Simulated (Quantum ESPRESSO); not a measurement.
# A self-consistent single point of a (100) slab of Au (cut from a parent of space group no. 225; 4 atoms in the cell) with Quantum ESPRESSO

Method of the run: PBE, SSSP 1.1.2 efficiency (PBE) pseudopotentials (plane waves; Quantum ESPRESSO 7.5).

This input was run:

```fortran
&CONTROL
   calculation = 'scf'
   prefix = 'pwscf'
   outdir = './out'
   pseudo_dir = './'
   tprnfor = .true.
   tstress = .true.
/
&SYSTEM
   ibrav = 6
   celldm(1) = 5.6106233202
   celldm(3) = 7.496394425894
   nat = 4
   ntyp = 1
   ecutwfc = 60
   occupations = 'smearing'
   smearing = 'gaussian'
   degauss = 0.0099958
/
&ELECTRONS
   conv_thr = 1.0d-10
   mixing_beta = 0.4
/
ATOMIC_SPECIES
Au   196.9666  Au_ONCV_PBE-1.0.oncvpsp.upf
ATOMIC_POSITIONS {angstrom}
Au    0.0000000000    0.0000000000   10.0856029505
Au    1.4845070000    1.4845070000    7.9999978791
Au    0.0000000000    0.0000000000   14.2569021209
Au    1.4845070000    1.4845070000   12.1712970495
K_POINTS {automatic}
10 10 1  0 0 0
```

Log, with long lists cut:

```
     G-vector sticks info
     --------------------
     sticks:   dense  smooth     PW     G-vecs:    dense   smooth      PW
     Sum         593     593    185                83143    83143   13963

     bravais-lattice index     =            6
     lattice parameter (alat)  =       5.6106  a.u.
     unit-cell volume          =    1323.9932 (a.u.)^3
     number of atoms/cell      =            4
     number of atomic types    =            1
     number of electrons       =        76.00
     number of Kohn-Sham states=           46
     kinetic-energy cutoff     =      60.0000  Ry
     charge density cutoff     =     240.0000  Ry
     scf convergence threshold =      1.0E-10
     mixing beta               =       0.4000
     number of iterations used =            8  plain     mixing
     Exchange-correlation= PBE
                           (   1   4   3   4   0   0   0)

     crystal axes: (cart. coord. in units of alat)
               a(1) = (   1.000000   0.000000   0.000000 )
               a(2) = (   0.000000   1.000000   0.000000 )
               a(3) = (   0.000000   0.000000   7.496394 )

     reciprocal axes: (cart. coord. in units 2 pi/alat)
               b(1) = (  1.000000  0.000000  0.000000 )
               b(2) = (  0.000000  1.000000  0.000000 )
               b(3) = (  0.000000  0.000000  0.133397 )

     ./Au_ONCV_PBE-1.0.oncvpsp.upf
     Pseudo is Norm-conserving, Zval = 19.0
     Using radial grid of 1278 points,  8 beta functions with:

     atomic species   valence    mass     pseudopotential
     Au               19.00   196.96660     Au( 1.00)

     16 Sym. Ops., with inversion, found ( 8 have fractional translation)

   Cartesian axes

     site n.     atom                  positions (alat units)
         1        Au     tau(   1) = (   0.0000000   0.0000000   3.3969537  )
         2        Au     tau(   2) = (   0.5000000   0.5000000   2.6944965  )
         3        Au     tau(   3) = (   0.0000000   0.0000000   4.8018979  )
         4        Au     tau(   4) = (   0.5000000   0.5000000   4.0994408  )

     number of k points=    21  Gaussian smearing, width (Ry)=  0.0100
                       cart. coord. in units 2pi/alat
        k(    1) = (   0.0000000   0.0000000   0.0000000), wk =   0.0200000
        k(    2) = (   0.0000000   0.1000000   0.0000000), wk =   0.0800000
        k(    3) = (   0.0000000   0.2000000   0.0000000), wk =   0.0800000
   [... 18 lines left out ...]

     Dense  grid:    83143 G-vectors     FFT dimensions: (  30,  30, 216)

     Initial potential from superposition of free atoms

     starting charge      75.9996, renormalised to      76.0000

     negative rho (up, down):  1.467E-06 0.000E+00

     Self-consistent Calculation

     iteration #  1     ecut=    60.00 Ry     beta= 0.40
     Davidson diagonalization with overlap
     ethr =  1.00E-02,  avg # of iterations =  6.7

     Threshold (ethr) on eigenvalues was too large:
     Diagonalizing with lowered threshold

     Davidson diagonalization with overlap
     ethr =  1.08E-04,  avg # of iterations =  4.7

     negative rho (up, down):  4.715E-07 0.000E+00

     total energy              =   -1098.59321084 Ry
     estimated scf accuracy    <       0.07792137 Ry

     iteration #  2     ecut=    60.00 Ry     beta= 0.40
     Davidson diagonalization with overlap
     ethr =  1.03E-04,  avg # of iterations =  6.0

     negative rho (up, down):  2.252E-07 0.000E+00

     total energy              =   -1098.59505030 Ry
     estimated scf accuracy    <       0.08647363 Ry

     iteration #  3     ecut=    60.00 Ry     beta= 0.40
     Davidson diagonalization with overlap
     ethr =  1.03E-04,  avg # of iterations =  3.0

     negative rho (up, down):  1.252E-07 0.000E+00

     total energy              =   -1098.60895376 Ry
     estimated scf accuracy    <       0.05931407 Ry

   [... 7 blocks of this kind left out ...]

     iteration # 11     ecut=    60.00 Ry     beta= 0.40
     Davidson diagonalization with overlap
     ethr =  5.35E-12,  avg # of iterations =  2.0

     total energy              =   -1098.61433801 Ry
     estimated scf accuracy    <          1.3E-10 Ry

     iteration # 12     ecut=    60.00 Ry     beta= 0.40
     Davidson diagonalization with overlap
     ethr =  1.72E-13,  avg # of iterations =  2.4

     End of self-consistent calculation

          k = 0.0000 0.0000 0.0000 ( 10327 PWs)   bands (ev):

  -101.5816-101.5764-101.1433-101.1433 -52.9306 -52.8565 -52.8565 -52.8547
   -52.8248 -52.8248 -52.4269 -52.4269 -52.4268 -52.4268 -52.3993 -52.3988
    -4.6736  -3.2059  -2.2137  -2.0349  -1.9532  -1.4351  -0.7889  -0.4641
    -0.1765  -0.1765   0.5537   0.5949   0.5949   0.7512   1.0070   1.0647
     1.4121   1.5023   1.5023   1.8538   1.9676   2.0761   2.0761   3.5036
     5.3634   8.6897   8.7038   9.9421  10.6206  12.8515

          k = 0.0000 0.1000 0.0000 ( 10342 PWs)   bands (ev):

  -101.5813-101.5763-101.1431-101.1431 -52.9290 -52.8708 -52.8550 -52.8487
   -52.8326 -52.8249 -52.4345 -52.4345 -52.4263 -52.4263 -52.3987 -52.3983
    -4.4686  -3.0371  -2.0897  -1.9111  -1.8138  -1.3296  -0.7349  -0.3781
    -0.2164  -0.1444   0.2189   0.4901   0.5595   0.8608   1.0298   1.1380
     1.1985   1.3328   1.6692   1.7234   1.8900   1.9780   2.1120   3.8594
     5.8576   8.8244   8.8833  10.1193  10.6728  12.4650

   [... 19 blocks of this kind left out ...]

     the Fermi energy is     3.8294 ev

!    total energy              =   -1098.61433801 Ry
     estimated scf accuracy    <          6.5E-11 Ry
     smearing contrib. (-TS)   =      -0.00104655 Ry
     internal energy E=F+TS    =   -1098.61329146 Ry

     The total energy is F=E-TS. E is the sum of the following terms:
     one-electron contribution =   -6867.29015748 Ry
     hartree contribution      =    3423.82773881 Ry
     xc contribution           =    -101.23998224 Ry
     ewald contribution        =    2446.08910945 Ry

     convergence has been achieved in  12 iterations

     Forces acting on atoms (cartesian axes, Ry/au):

     atom    1 type  1   force =     0.00000000    0.00000000   -0.00263353
     atom    2 type  1   force =     0.00000000    0.00000000    0.01243649
     atom    3 type  1   force =     0.00000000    0.00000000   -0.01243649
     atom    4 type  1   force =     0.00000000    0.00000000    0.00263353

     Total force =     0.017978     Total SCF correction =     0.000116

          total   stress  (Ry/bohr**3)                   (kbar)     P=      -26.23
  -0.00021490   0.00000000   0.00000000          -31.61        0.00        0.00
   0.00000000  -0.00021490   0.00000000            0.00      -31.61        0.00
   0.00000000   0.00000000  -0.00010509            0.00        0.00      -15.46

   JOB DONE.
```

The run converged in 12 iterations.

The starting cell comes from a database of computed structures (which also holds hypothetical and non-ambient phases and stackings), without a prior relaxation at this level. The slab is cut from that crystal, and its faces are unrelaxed. Its lattice was rescaled in the plane by a random factor within 2.5 % of one.

Cost on one core of a shared machine: roughly 5 min.
